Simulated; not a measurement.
How far PBE-D3(BJ) and r2SCAN+rVV10 part for GaSe, isotropic strain +2.81 %

Consider GaSe in the beta-GaS type structure (space group P6_3/mmc, No. 194; a = 3.769 Å, c = 15.960 Å; layered, stacked along the Cartesian z axis).

(Cell as relaxed with PBE-D3(BJ).)

Levels (PAW): PBE-D3(BJ) (420 eV, spin-orbit coupling left out); r2SCAN+rVV10 (500 eV, without spin-orbit coupling).

Each level relaxes its own structure.

| base | PBE-D3(BJ) | r2SCAN+rVV10 |
|---|---|---|
| volume per atom | 24.54 Å³ | 24.58 Å³ |
| lattice parameter a | 7.122 bohr | 7.093 bohr |
| band gap | 0.87 eV | 1.47 eV |

Now apply this change: every lattice vector is stretched by 2.81 %, atoms relaxed at fixed cell.

| quantity | PBE-D3(BJ) | r2SCAN+rVV10 |
|---|---|---|
| mean gap deformation potential ΔEg/Δln V | -4.0 eV | … |
| pressure (mean of the normal stresses, compression positive) | -2.29 GPa | … |
| energy relative to the base (free energy F) | +16 meV/atom | … |
| valley order (the lowest conduction-band minima on the path, energy above the VBM, named in the base's zone) | Γ 0.53 eV; M (1/2, 0, 0) 1.12 eV; K (1/3, 1/3, 0) 1.80 eV | … |
| electron mass | 0.087 mₑ along c, 0.11 mₑ across (at Γ) | … |

Problem. Predict the r2SCAN+rVV10 column.

Solution. 
- mean gap deformation potential ΔEg/Δln V, r2SCAN+rVV10: -4.9 eV
- pressure (mean of the normal stresses, compression positive), r2SCAN+rVV10: -2.50 GPa
- energy relative to the base (free energy F), r2SCAN+rVV10: +18 meV/atom
- valley order (the lowest conduction-band minima on the path, energy above the VBM, named in the base's zone), r2SCAN+rVV10: Γ 1.06 eV; M (1/2, 0, 0) 1.56 eV; K (1/3, 1/3, 0) 2.04 eV
- electron mass, r2SCAN+rVV10: 0.16 mₑ along c, 0.13 mₑ across (at Γ)

PBE-D3(BJ)'s mean gap deformation potential ΔEg/Δln V lies 0.9 eV above r2SCAN+rVV10's; PBE-D3(BJ)'s pressure lies 0.21 GPa above r2SCAN+rVV10's; PBE-D3(BJ)'s energy relative to the base lies 1.6 meV/atom below r2SCAN+rVV10's; both order the valleys alike. Neither level is exact; r2SCAN+rVV10 is the comparison here, not a measurement.

Effective masses come from finite differences of ±0.01 Å⁻¹. Whether these cells are dynamically stable was not tested.
